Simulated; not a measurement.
This concerns the energy of one form of TiO2 over another. The value is E(A) − E(B), in meV per atom.

A: TiO2 (Pbcn), 12 atoms in the cell; spin state with PBE: run without spin, k-point mesh 8×8×6 on the run's own vectors.
```cif
data_O8Ti4
_chemical_formula_sum 'Ti4 O8'
_space_group_name_H-M_alt 'Pbcn'
_space_group_IT_number 60
_space_group_name_Hall '-P 2n 2ab'
_cell_length_a 4.57939
_cell_length_b 5.57484
_cell_length_c 4.92274
_cell_angle_alpha 90.000
_cell_angle_beta 90.000
_cell_angle_gamma 90.000
loop_
_space_group_symop_operation_xyz
  'x, y, z'
  '-x, -y, -z'
  '-x+1/2, -y+1/2, z+1/2'
  'x+1/2, y+1/2, -z+1/2'
  'x+1/2, -y+1/2, -z'
  '-x+1/2, y+1/2, z'
  '-x, y, -z+1/2'
  'x, -y, z+1/2'
loop_
_atom_site_label
_atom_site_type_symbol
_atom_site_symmetry_multiplicity
_atom_site_Wyckoff_symbol
_atom_site_fract_x
_atom_site_fract_y
_atom_site_fract_z
_atom_site_occupancy
Ti1 Ti 4 c 0.00000 0.17762 0.25000 1
O1 O 8 d 0.27112 0.38051 0.41908 1
```

B: TiO2 (rutile, P4₂/mnm), 6 atoms in the cell; spin state with PBE: run without spin, k-point mesh 12×8×8 on the run's own vectors.
```xyz
6
Lattice="0.0000 0.0000 2.9637 4.6436 0.0000 0.0000 0.0000 4.6436 0.0000" Properties=species:S:1:pos:R:3 pbc="T T T"
Ti     0.0000     0.0000     0.0000
Ti     2.3218     2.3218     1.4818
O      1.4168     1.4168     0.0000
O      0.9049     3.7386     1.4818
O      3.2267     3.2267     0.0000
O      3.7386     0.9049     1.4818
```

All numbers come from an electronic-structure code, plane waves with PAW, its PAW set soft_1, cutoff 420 eV, 500 eV for r2SCAN. The structures are at rest with PBE; other levels are single points on them. HSE06 runs on coarser k-point meshes, mended by the PBE difference between the two meshes. Neutral cells; Fermi-Dirac smearing of at most 0.05 eV in the solids, energies taken to zero width. The lattices are those relaxed with PBE, so at other levels the solids can be strained, which adds to the spread. A dispersion term (D3(BJ), or D4 for r2SCAN) was computed beside these levels and is taken off wherever the name lacks it. Nuclei at rest; no vibrational terms. No structure search was made; lower ones may exist.

Problem. Predict the value from HSE06.

Solution. -1 meV/atom for A less B, too close to call.

Problem. What do the other levels give, and how wide is the spread?

Solution. 
```json
[
 {"Method": "r2SCAN", "value (meV/atom)": "-7", "less HSE06": "-6"}
]
```

The levels shown span 6 meV/atom, from r2SCAN (-7) to HSE06 (-1).
